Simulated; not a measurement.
A periodic model of amorphous Al$_{60}$O$_{96}$H$_{12}$: The frame is taken from the quench, at a set temperature of 300 K (mean kinetic temperature of the stretch 374 K), run with the CHGNet potential and a short-range wall. O atoms were pushed apart under 1.9 Å during the dynamics, to hinder bonds among them. The volume is set by the preparation, not predicted. It is a model cell: composition and starting density were chosen by hand, and all elements were melted together. The stretch lasted under a few ps.

```
CELL_PARAMETERS angstrom
     12.29705     0.00000     0.00000
      0.00000    12.29705     0.00000
      0.00000     0.00000    12.29705
ATOMIC_POSITIONS crystal
  Al 0.78360 0.51556 0.69575
  Al 0.85125 0.39850 0.14170
  Al 0.63389 0.35553 0.63894
  Al 0.13993 0.60740 0.76210
  Al 0.51189 0.91927 0.76490
  Al 0.73440 0.19599 0.03935
  Al 0.99898 0.65451 0.13107
  Al 0.22385 0.73246 0.61459
  Al 0.40490 0.56056 0.69878
  Al 0.10350 0.93689 0.66913
  Al 0.60863 0.53637 0.22708
  Al 0.98302 0.86940 0.49364
  Al 0.72705 0.35985 0.89307
  Al 0.40305 0.30194 0.69767
  Al 0.65987 0.94524 0.06169
  Al 0.40297 0.84450 0.98535
  Al 0.56746 0.78462 0.35657
  Al 0.18325 0.96357 0.44844
  Al 0.14328 0.03939 0.89329
  Al 0.14832 0.85555 0.08574
  Al 0.11101 0.40814 0.85816
  Al 0.97781 0.95467 0.28800
  Al 0.66430 0.58466 0.47099
  Al 0.52663 0.03525 0.41376
  Al 0.07195 0.47375 0.58495
  Al 0.62984 0.72315 0.70506
  Al 0.23089 0.62245 0.01686
  Al 0.70328 0.15179 0.46002
  Al 0.57361 0.51078 0.85944
  Al 0.91194 0.62796 0.50657
  Al 0.01939 0.84165 0.87665
  Al 0.35909 0.86034 0.22819
  Al 0.26248 0.40913 0.41471
  Al 0.58536 0.73599 0.13454
  Al 0.67818 0.13926 0.76735
  Al 0.43105 0.47521 0.08978
  Al 0.83362 0.80085 0.07854
  Al 0.93122 0.25074 0.49664
  Al 0.40825 0.09802 0.86955
  Al 0.06750 0.21164 0.04631
  Al 0.39134 0.61967 0.45132
  Al 0.42905 0.85556 0.56542
  Al 0.37432 0.36699 0.90294
  Al 0.04151 0.47541 0.32254
  Al 0.75435 0.97020 0.31427
  Al 0.91080 0.30874 0.70790
  Al 0.76595 0.57249 0.04776
  Al 0.91133 0.71041 0.71830
  Al 0.79630 0.74551 0.31177
  Al 0.29692 0.06960 0.66443
  Al 0.23480 0.62059 0.25172
  Al 0.11888 0.24830 0.28375
  Al 0.86558 0.04936 0.62208
  Al 0.49431 0.09369 0.13136
  Al 0.89397 0.20320 0.26269
  Al 0.32185 0.07795 0.28449
  Al 0.31628 0.21407 0.08864
  Al 0.43664 0.20974 0.51073
  Al 0.47785 0.31210 0.28731
  Al 0.77394 0.90751 0.82594
  O  0.49706 0.80107 0.22963
  O  0.64430 0.84073 0.80503
  O  0.38638 0.43364 0.76372
  O  0.52983 0.59940 0.11523
  O  0.23506 0.32772 0.85528
  O  0.09109 0.58167 0.23902
  O  0.70444 0.23285 0.65823
  O  0.26487 0.09065 0.81091
  O  0.84911 0.35892 0.99370
  O  0.05087 0.97363 0.40422
  O  0.91298 0.56505 0.64252
  O  0.64642 0.48788 0.36895
  O  0.42808 0.53712 0.56069
  O  0.61030 0.27507 0.33759
  O  0.97521 0.96343 0.60651
  O  0.13082 0.70627 0.07485
  O  0.01289 0.29955 0.80903
  O  0.17585 0.54393 0.90407
  O  0.56005 0.12401 0.51880
  O  0.42530 0.24460 0.83327
  O  0.96401 0.80241 0.00457
  O  0.41053 0.11152 0.01891
  O  0.80169 0.26307 0.16380
  O  0.23286 0.18430 0.21824
  O  0.30546 0.86738 0.09356
  O  0.01173 0.13006 0.93847
  O  0.08690 0.46722 0.73699
  O  0.64543 0.31795 0.02481
  O  0.49426 0.89075 0.44089
  O  0.37496 0.31370 0.39407
  O  0.69171 0.48658 0.58232
  O  0.67000 0.67904 0.24835
  O  0.92607 0.75666 0.57711
  O  0.05558 0.71854 0.80172
  O  0.06935 0.91678 0.18828
  O  0.81901 0.39626 0.77432
  O  0.22230 0.84255 0.71270
  O  0.68323 0.71525 0.56111
  O  0.40332 0.92700 0.86860
  O  0.15060 0.90131 0.94944
  O  0.87709 0.05697 0.27533
  O  0.16390 0.38095 0.30672
  O  0.78064 0.03806 0.50835
  O  0.19815 0.14779 0.01977
  O  0.05609 0.97566 0.79760
  O  0.91161 0.55456 0.07517
  O  0.12257 0.63214 0.60758
  O  0.46231 0.48084 0.94963
  O  0.76678 0.65211 0.75047
  O  0.13084 0.83850 0.53981
  O  0.26099 0.95978 0.33376
  O  0.54546 0.84755 0.03562
  O  0.72392 0.20517 0.88660
  O  0.89874 0.85229 0.36098
  O  0.52934 0.61842 0.77324
  O  0.64226 0.06153 0.33928
  O  0.33554 0.71474 0.95119
  O  0.93241 0.41202 0.26073
  O  0.51263 0.80861 0.67085
  O  0.61456 0.39776 0.78048
  O  0.01636 0.53117 0.45347
  O  0.33743 0.19695 0.61416
  O  0.42728 0.99803 0.21470
  O  0.30196 0.55429 0.12634
  O  0.70042 0.84006 0.37984
  O  0.55117 0.06040 0.79122
  O  0.18339 0.03802 0.58062
  O  0.88665 0.83325 0.79691
  O  0.50120 0.32310 0.58992
  O  0.33943 0.74208 0.52338
  O  0.80973 0.23678 0.41324
  O  0.27911 0.74689 0.27181
  O  0.72126 0.70647 0.05139
  O  0.80406 0.63071 0.41113
  O  0.91778 0.18423 0.63543
  O  0.74202 0.89538 0.18213
  O  0.78578 0.02614 0.74066
  O  0.39508 0.11005 0.40611
  O  0.63243 0.08410 0.09039
  O  0.43715 0.20389 0.20247
  O  0.39301 0.96962 0.64078
  O  0.84469 0.10620 0.03055
  O  0.19526 0.41617 0.53317
  O  0.72836 0.47676 0.15646
  O  0.50108 0.42969 0.20751
  O  0.35250 0.34252 0.04752
  O  0.29163 0.64959 0.73679
  O  0.76976 0.91538 0.97445
  O  0.52803 0.64865 0.40867
  O  0.96193 0.36781 0.57813
  O  0.06798 0.35987 0.00118
  O  0.88482 0.72555 0.19875
  O  0.70688 0.50588 0.93342
  O  0.01591 0.21953 0.38444
  O  0.30688 0.54676 0.36186
  O  0.02108 0.22177 0.17978
  H  0.66507 0.25090 0.28168
  H  0.24236 0.83377 0.78835
  H  0.71205 0.77076 0.50729
  H  0.65986 0.37484 0.08286
  H  0.01307 0.22711 0.85037
  H  0.05210 0.41827 0.04984
  H  0.83455 0.02347 0.00575
  H  0.92209 0.11314 0.98107
  H  0.63946 0.40781 0.36785
  H  0.33258 0.69736 0.87381
  H  0.91163 0.37250 0.94645
  H  0.22051 0.25137 0.83891
```

All values below come from PBE, scalar-relativistic without spin-orbit coupling (plane waves to 420 eV, PAW). Sampling: the zone centre alone; Fermi-Dirac width 0.02 eV; no spin polarisation.

Problem. What static pressure (without the ions' kinetic part) does the frame have on this sampling and cutoff?

Solution. -2.26 GPa

Problem. List the forces that the calculation returns.

Solution. 
| atom | Fx | Fy | Fz |
|---|---|---|---|
| Al1 | 1.11 | 1.43 | 0.18 |
| Al2 | 0.40 | 1.13 | 1.17 |
| Al3 | -0.85 | 0.61 | 0.62 |
| Al4 | 1.09 | -0.88 | -0.26 |
| Al5 | 0.44 | -0.20 | 0.45 |
| Al6 | -0.79 | 0.77 | 0.33 |
| Al7 | 0.25 | 0.15 | 0.79 |
| Al8 | -0.34 | -0.32 | -0.80 |
| Al9 | -0.26 | 0.80 | -0.19 |
| Al10 | 0.57 | -0.16 | -1.70 |
| Al11 | 0.74 | 0.15 | 0.35 |
| Al12 | -0.14 | -0.25 | 0.36 |
| Al13 | -0.34 | 0.09 | 0.10 |
| Al14 | 0.06 | 1.21 | 0.69 |
| Al15 | 0.31 | -1.25 | 0.59 |
| Al16 | -0.61 | 0.10 | 0.61 |
| Al17 | -0.46 | -0.87 | -0.21 |
| Al18 | -1.23 | -1.16 | 2.00 |
| Al19 | -0.02 | 1.03 | 1.78 |
| Al20 | 0.15 | 0.07 | 0.54 |
| Al21 | 0.95 | -0.82 | 1.48 |
| Al22 | 1.08 | -0.75 | -1.30 |
| Al23 | 0.03 | 0.93 | 0.18 |
| Al24 | -2.21 | -1.37 | 0.05 |
| Al25 | 0.52 | 0.81 | -0.21 |
| Al26 | 0.35 | 0.05 | 1.48 |
| Al27 | 0.86 | -0.61 | -0.90 |
| Al28 | -0.79 | -0.89 | 0.46 |
| Al29 | 0.00 | 0.73 | 1.00 |
| Al30 | 1.21 | -1.22 | 0.37 |
| Al31 | 0.09 | 0.00 | 0.13 |
| Al32 | -0.38 | -0.82 | 0.71 |
| Al33 | 1.15 | 0.60 | -0.66 |
| Al34 | 0.64 | -1.69 | -0.91 |
| Al35 | 0.51 | -0.83 | -0.26 |
| Al36 | -0.67 | 1.80 | 0.89 |
| Al37 | -0.05 | 0.59 | -0.54 |
| Al38 | 0.17 | 0.24 | 0.05 |
| Al39 | 0.63 | -0.17 | 0.90 |
| Al40 | 1.10 | -0.45 | -1.05 |
| Al41 | 0.81 | 0.17 | 1.19 |
| Al42 | -0.12 | -1.29 | -0.61 |
| Al43 | 0.01 | 0.34 | -0.76 |
| Al44 | -0.22 | -0.12 | 0.01 |
| Al45 | 0.22 | -0.65 | 0.65 |
| Al46 | 1.25 | 0.19 | -1.08 |
| Al47 | 0.06 | -0.33 | -0.21 |
| Al48 | -0.28 | -0.33 | -0.14 |
| Al49 | -0.29 | -1.07 | 0.18 |
| Al50 | -1.12 | -0.09 | -0.35 |
| Al51 | 0.70 | -1.76 | -0.58 |
| Al52 | -0.49 | -0.25 | 0.07 |
| Al53 | -0.47 | 0.19 | 0.20 |
| Al54 | 0.28 | 0.26 | 0.15 |
| Al55 | 0.28 | 0.54 | 1.32 |
| Al56 | 0.80 | 1.68 | 0.07 |
| Al57 | -0.72 | -1.72 | 0.36 |
| Al58 | 0.37 | 0.77 | -2.04 |
| Al59 | -0.52 | 0.04 | 0.16 |
| Al60 | -1.49 | -0.43 | 0.18 |
| O61 | -0.35 | 0.29 | 1.33 |
| O62 | 0.46 | 0.84 | -0.65 |
| O63 | -0.09 | -0.85 | -0.64 |
| O64 | 0.26 | 0.44 | 0.21 |
| O65 | -0.86 | 0.02 | -0.01 |
| O66 | -0.12 | 1.01 | -0.56 |
| O67 | -0.33 | -0.13 | -0.47 |
| O68 | 0.18 | -0.46 | -0.68 |
| O69 | 0.24 | -0.17 | -0.68 |
| O70 | 0.19 | 0.46 | 0.87 |
| O71 | -0.54 | 0.36 | -0.06 |
| O72 | -0.62 | -0.80 | -1.62 |
| O73 | -0.39 | 0.36 | 0.79 |
| O74 | 0.31 | -0.14 | -0.14 |
| O75 | -0.46 | -0.54 | -0.52 |
| O76 | -0.07 | -0.07 | 0.56 |
| O77 | 0.17 | -1.13 | 0.72 |
| O78 | -0.21 | 0.01 | 0.55 |
| O79 | 1.00 | 0.96 | 0.25 |
| O80 | 0.22 | -0.87 | -0.40 |
| O81 | -1.69 | -0.26 | 1.28 |
| O82 | -0.26 | 0.23 | -1.41 |
| O83 | -0.55 | -1.47 | 1.08 |
| O84 | 0.79 | -1.10 | 1.52 |
| O85 | -0.22 | 0.22 | -0.25 |
| O86 | 1.20 | 0.25 | 0.07 |
| O87 | 0.09 | 2.17 | -1.54 |
| O88 | 0.08 | 0.22 | 0.54 |
| O89 | 0.40 | 0.57 | -0.34 |
| O90 | 0.86 | 0.62 | 0.49 |
| O91 | 0.06 | -1.05 | 1.10 |
| O92 | -0.58 | 0.36 | 0.82 |
| O93 | -0.08 | 0.25 | -1.41 |
| O94 | -1.46 | -0.20 | -0.51 |
| O95 | 0.13 | -0.19 | -0.93 |
| O96 | 0.08 | 0.31 | -0.57 |
| O97 | -0.78 | 1.39 | 0.02 |
| O98 | -0.55 | -0.62 | -0.18 |
| O99 | 1.09 | 0.56 | -0.17 |
| O100 | -0.59 | 0.45 | 0.03 |
| O101 | -1.13 | -0.31 | -0.02 |
| O102 | -0.65 | 0.65 | 0.69 |
| O103 | -0.09 | 0.31 | -0.41 |
| O104 | -0.33 | 0.67 | -0.52 |
| O105 | 0.11 | -0.49 | -0.41 |
| O106 | -0.17 | -0.69 | -0.75 |
| O107 | 0.34 | -1.05 | 1.34 |
| O108 | 0.08 | -0.73 | -0.64 |
| O109 | -0.80 | -0.13 | -0.39 |
| O110 | 0.24 | 0.90 | -0.84 |
| O111 | 0.65 | -0.30 | -0.48 |
| O112 | 0.16 | 0.78 | 0.06 |
| O113 | -0.19 | 0.42 | -0.58 |
| O114 | 0.17 | 0.17 | 0.76 |
| O115 | 0.63 | -0.18 | -1.01 |
| O116 | 1.53 | -0.23 | -0.65 |
| O117 | -0.07 | -0.08 | 0.50 |
| O118 | -0.09 | -0.69 | -0.70 |
| O119 | -0.55 | -0.15 | -1.05 |
| O120 | 0.29 | -0.24 | 0.09 |
| O121 | -0.78 | 0.76 | -0.44 |
| O122 | 0.54 | 0.90 | 1.17 |
| O123 | -0.31 | 0.14 | 0.50 |
| O124 | -0.64 | 0.39 | -0.56 |
| O125 | -0.36 | 0.36 | -0.02 |
| O126 | -0.32 | 0.47 | 0.26 |
| O127 | 0.51 | -0.51 | 0.42 |
| O128 | 1.13 | -0.71 | -0.17 |
| O129 | -0.12 | -0.71 | 0.50 |
| O130 | 0.20 | 0.85 | 0.20 |
| O131 | 0.63 | 0.14 | -0.09 |
| O132 | 0.59 | 1.41 | 0.28 |
| O133 | 0.25 | 1.08 | -0.40 |
| O134 | 0.04 | 0.51 | 0.47 |
| O135 | -0.17 | -0.78 | -1.17 |
| O136 | -0.27 | 0.27 | -1.39 |
| O137 | -1.61 | 0.67 | 1.17 |
| O138 | 0.68 | -0.65 | 0.19 |
| O139 | -0.18 | -0.11 | -0.44 |
| O140 | -0.15 | 0.10 | -0.65 |
| O141 | 0.73 | 0.42 | 0.30 |
| O142 | 0.77 | -3.27 | -0.37 |
| O143 | -0.59 | -0.28 | 0.70 |
| O144 | -0.51 | 0.60 | -0.63 |
| O145 | -0.09 | -0.93 | 0.89 |
| O146 | 0.18 | 1.07 | -0.42 |
| O147 | -0.43 | -0.49 | -0.35 |
| O148 | 0.25 | 0.55 | -0.28 |
| O149 | 0.67 | 1.67 | 0.12 |
| O150 | -0.34 | -0.51 | 0.49 |
| O151 | 0.51 | -0.82 | -0.62 |
| O152 | 1.31 | 0.18 | -1.26 |
| O153 | -1.32 | 0.35 | -0.94 |
| O154 | 0.35 | -0.14 | -0.51 |
| O155 | -0.94 | -0.59 | -0.04 |
| O156 | -0.30 | -0.42 | -0.41 |
| H157 | -0.83 | 0.73 | 0.70 |
| H158 | 0.15 | 0.06 | 0.04 |
| H159 | -0.58 | -0.14 | 0.96 |
| H160 | -0.35 | -0.65 | -0.72 |
| H161 | -0.27 | 0.30 | -0.09 |
| H162 | -0.09 | 0.58 | 0.77 |
| H163 | -0.58 | 1.64 | 0.77 |
| H164 | 0.20 | 0.55 | -0.36 |
| H165 | 0.49 | -0.15 | 0.33 |
| H166 | 0.14 | -0.37 | -1.11 |
| H167 | -0.01 | -0.09 | 0.43 |
| H168 | 0.39 | -0.08 | 0.22 |
(forces in eV/Å)
